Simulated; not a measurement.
Consider KNbO3 (space group P4mm, No. 99; a = 3.969 Å, c = 4.067 Å).

Perturbation: cell and atoms relaxed at a pressure of 0.7 GPa.

Levels (PAW): PBEsol (420 eV, no spin-orbit coupling); PBEsol+SOC (420 eV, spin-orbit coupling included).

The geometry is relaxed with PBEsol.

| Item | Value |
|---|---|
| PBEsol lowest conduction level above the VBM at special points | Γ 1.57 eV; Z 1.68 eV; X 2.28 eV; R 4.30 eV |
| PBEsol pressure | 0.70 GPa |
| PBEsol smallest direct gap | 2.43 eV |

With PBEsol+SOC at the same geometry, the lowest conduction level above the VBM at special points changes from Γ 1.57 eV; Z 1.68 eV; X 2.28 eV; R 4.30 eV to Γ 1.57 eV; Z 1.68 eV; X 2.28 eV; R 4.27 eV; the pressure stays essentially unchanged (0.70 GPa against 0.69 GPa); the smallest direct gap drops by 0.03 eV, from 2.43 eV to 2.40 eV.

Single points use the geometry relaxed with PBEsol. The spin-orbit shifts are approximate. Load acts through the strain it causes; cell and atoms are relaxed under it. Whether these cells are dynamically stable was not tested. This is not the structure that KNbO3 has at room temperature and ambient pressure.
